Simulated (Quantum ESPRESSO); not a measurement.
Troubleshooting Quantum ESPRESSO: a failed run on a (101) slab of Hg3Pt (cut from a parent of space group no. 221; 12 atoms in the cell). The aim is a self-consistent single point with DFT, LDA (PZ), plane waves, GBRV 1.5 ultrasoft (LDA) pseudopotentials.

Cell that was meant: a = 4.3442 Å, b = 6.1437 Å, c = 19.6796 Å, α = 90.00°, β = 90.00°, γ = 90.00°.

Part of the input:

```fortran
/
&system
 ibrav = 0
 nat = 13
 ntyp = 2
 ecutwfc = 40
 ecutrho = 320
```

Output (repeated stretches shortened):

```
     This program is part of the open-source Quantum ESPRESSO suite
     for quantum simulation of materials; please cite

 %%%%%%%%%%%%%%%%%%%%%%%%%%%%%%%%%%%%%%%%%%%%%%%%%%%%%%%%%%%%%%%%%%%%%%%%%%%%%%
     Error in routine read_cards (13):
     wrong number of columns in ATOMIC_POSITIONS
 %%%%%%%%%%%%%%%%%%%%%%%%%%%%%%%%%%%%%%%%%%%%%%%%%%%%%%%%%%%%%%%%%%%%%%%%%%%%%%

     stopping ...
```

Question: From the messages shown, name the fault and mend the input.

Answer: The fault is an atom count that does not match the list of atoms; here the program stops on it instead of giving results. To fix it, make the count match the list. The program stopped before any SCF iteration.

An input that runs soundly differs in these lines (not the only fix; some lines may just follow from the change or write a value another way):
```diff
- nat = 13
+ nat = 12
```

With that input, the run converged in 20 iterations: free energy E − TS -21764.0926 eV; Fermi level (on the code's own zero) 3.74 eV; largest force (vector length) 2.249 eV/Å (DFT, LDA (PZ), plane waves, GBRV 1.5 ultrasoft (LDA) pseudopotentials).

On the sound input: the starting cell comes from a database of computed structures (which also holds hypothetical and non-ambient phases and stackings), without a prior relaxation at this level. The slab is cut from that crystal, and its faces are unrelaxed. Spin polarisation is off. Forces in this geometry exceed 1 eV/Å. Without a gap this mesh is coarse (it stands for a supercell whose shortest in-plane vector is 17 Å).
